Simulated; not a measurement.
PbSe: response to strain

The parent structure is PbSe in the rock salt structure (space group Fm-3m, No. 225; a = 6.178 Å). Axes: x, y, z lie along the cube axes.

Strains are applied to the cell and any free atomic positions relax; under biaxial strain the out-of-plane vector relaxes too.

Level of theory: r2SCAN/PAW, scalar-relativistic without spin-orbit coupling.

Notes on the quantities. energy relative to the base: free energy F.

| case | band gap | ratio −ε⊥/ε∥ | energy relative to the base |
|---|---|---|---|
| base | 0.67 eV | – | 0 meV/atom |
| biaxial strain −2.50 %, plane normal [111], relaxed out of plane | 0.22 eV | 1.03 | +8.9 meV/atom |
| biaxial strain −2.08 %, plane normal [111], relaxed out of plane | 0.31 eV | 1.03 | +6.1 meV/atom |
| biaxial strain −1.67 %, plane normal [111], relaxed out of plane | 0.38 eV | 1.03 | +3.9 meV/atom |
| biaxial strain −1.25 %, plane normal [111], relaxed out of plane | (withheld) | 1.02 | (withheld) |
| biaxial strain −0.83 %, plane normal [111], relaxed out of plane | 0.53 eV | 1.02 | +0.9 meV/atom |
| biaxial strain −0.42 %, plane normal [111], relaxed out of plane | 0.60 eV | – | +0.2 meV/atom |

Q: What belongs in the blanks?

A: 
- biaxial strain −1.25 %, plane normal [111], relaxed out of plane, band gap: 0.46 eV
- biaxial strain −1.25 %, plane normal [111], relaxed out of plane, energy relative to the base: +2.2 meV/atom

Spin-orbit coupling, left out here, lowers the gap of PbSe markedly through the Pb 6p states at the conduction band edge, so these gaps are not to be set against measured ones. No phonon test of stability was made.
